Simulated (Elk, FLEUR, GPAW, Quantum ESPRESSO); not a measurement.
One structure in several programs: PrN (Fm-3m, 2 atoms in the cell)

Self-consistent single point, at a second geometry (lattice scaled by 0.98). First geometry:

```
CELL_PARAMETERS angstrom
      0.00000     2.60663     2.60663
      2.60663     0.00000     2.60663
      2.60663     2.60663     0.00000
ATOMIC_POSITIONS crystal
  Pr 0.50000 0.50000 0.50000
  N  0.00000 0.00000 0.00000
```
Moments meant for the start (each program seeds them in its own way; μB, in the order of the atoms Pr N): 2.0 0.0.

Shared settings, as Quantum ESPRESSO writes them: occupations = smearing; smearing = fd; degauss = 0.0099958 Ry; nspin = 2; K_POINTS = automatic 14 14 14 0 0 0. Potentials and cutoffs stand in the table.

| code | model | ΔF from the first geometry (meV/atom) | size of the net moment (μB/atom) | cutoff |
|---|---|---|---|---|
| Quantum ESPRESSO | LDA (PZ), SSSP 1.1.2 efficiency (PBE) pseudopotentials | -92.2 | 0.91 | 50 Ry |
| GPAW | LDA (Perdew-Wang 92), GPAW PAW datasets LDA (gpaw-data 1.0.1) | -110.8 | 0.00 | 950 eV |
| FLEUR | LDA (Vosko-Wilk-Nusair), all-electron FLAPW (FLEUR), scalar-relativistic valence | -95.9 | 0.92 | Kmax 3.8 1/bohr |
| Elk | LDA (PW92), all-electron FP-LAPW, Elk's shipped species files, APW+lo basis with extra local orbitals | -100.9 | 0.92 | rgkmax 7.5 |

The net moments differ, which can mean other magnetic states; other values may part for that reason too.

On Quantum ESPRESSO's run: spin-orbit coupling is off. With one magnetic atom in the cell only a parallel order is possible. With U or open f shells several self-consistent states can exist. The f electrons are in the valence without U or exact exchange, which can misplace them near the Fermi level. Spin-orbit terms, which matter for f shells, are left out.

The spread over the programs that give each value: ΔF from the first geometry within 18.6 meV/atom; size of the net moment within 0.92 μB/atom.

FLEUR and Elk treat all electrons, but the usual bases taken here (sphere radii, linearisation, local orbitals, empty states) were not tested for convergence, so the values are no reference for the others. The same LDA comes in different parametrisations, which differ slightly.

The starting cell comes from a database of computed structures (which also holds hypothetical and non-ambient phases and stackings), without a prior relaxation at this level. For this run, on top of that: lattice scaled by 0.98.

Left out of this page: unnamed code (with a known weakness of the program).
